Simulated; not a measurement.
Consider TlCl in the CsCl type structure (space group Pm-3m, No. 221).

```
CELL_PARAMETERS angstrom
      3.90007     0.00000     0.00000
      0.00000     3.90007     0.00000
      0.00000     0.00000     3.90007
ATOMIC_POSITIONS crystal
  Tl 0.00000 0.00000 0.00000
  Cl 0.50000 0.50000 0.50000
```

Cartesian axes are those of the cell as printed.

Computed with Kohn–Sham DFT with the PBE functional, run with PAW and 420 eV plane waves, no spin-orbit coupling.

One thing is altered: an isotropic linear strain of −1.50 %, atoms relaxed at fixed cell.

### Question
Predict the stress tensor and what it implies for the stiffness.

### Answer
Stress of the strained cell less that of the base (GPa, compression positive):
```
   1.12    0.00    0.00
   0.00    1.12    0.00
   0.00    0.00    1.12
```

Then B = −ΔP/(ΔV/V₀) with ΔV/V₀ = -0.0443 gives secant stiffness values (nonlinear terms included at this strain): B ≈ 25 GPa.

As a check, the harmonic strain energy −½ V₀ Δσ:ε is 4.7 meV/atom; the computed energy rise is 4.4 meV/atom.

Whether these cells are dynamically stable was not tested.
